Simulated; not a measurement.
Start of a relaxation of WTe2 on PtS2 (PtS2 octahedral (1T); WTe2 trigonal-prismatic (1H), a metastable form; layers strained to one cell):

```yaml
crystal:
  lattice:
    - [3.54132, 0.00000, 0.00000]
    - [-1.77066, 3.06688, 0.00000]
    - [0.00000, 0.00000, 27.18000]
  atoms:
    - { symbol: S, position: [0.66667, 0.33333, 0.33113] }
    - { symbol: Pt, position: [0.00000, 0.00000, 0.37638] }
    - { symbol: S, position: [0.33333, 0.66667, 0.42163] }
    - { symbol: Te, position: [0.66667, 0.33333, 0.53569] }
    - { symbol: W, position: [0.33333, 0.66667, 0.60228] }
    - { symbol: Te, position: [0.66667, 0.33333, 0.66887] }
```

Level of theory: PBE+D3(BJ) (plane waves to 420 eV, PAW). Scalar-relativistic, without spin–orbit coupling. Its k-point mesh 9×9×1, Fermi–Dirac width 0.01 eV. A dipole correction is on.

Held fixed: the whole cell; free forces relaxed under 0.012 eV/Å.

Problem. What does it relax into, and how much energy is released?

Solution. The energy falls by 0.019 eV, and the end has space group P3m1, which the start had and the run cannot lower; the largest move of an atom within the cell is 0.130 Å (S3).

```yaml
crystal:
  lattice:
    - [3.54132, 0.00000, 0.00000]
    - [-1.77066, 3.06688, 0.00000]
    - [0.00000, 0.00000, 27.18000]
  atoms:
    - { symbol: S, position: [0.66667, 0.33333, 0.33523] }
    - { symbol: Pt, position: [0.00000, 0.00000, 0.38114] }
    - { symbol: S, position: [0.33333, 0.66667, 0.42642] }
    - { symbol: Te, position: [0.66667, 0.33333, 0.53115] }
    - { symbol: W, position: [0.33333, 0.66667, 0.59772] }
    - { symbol: Te, position: [0.66667, 0.33333, 0.66433] }
```
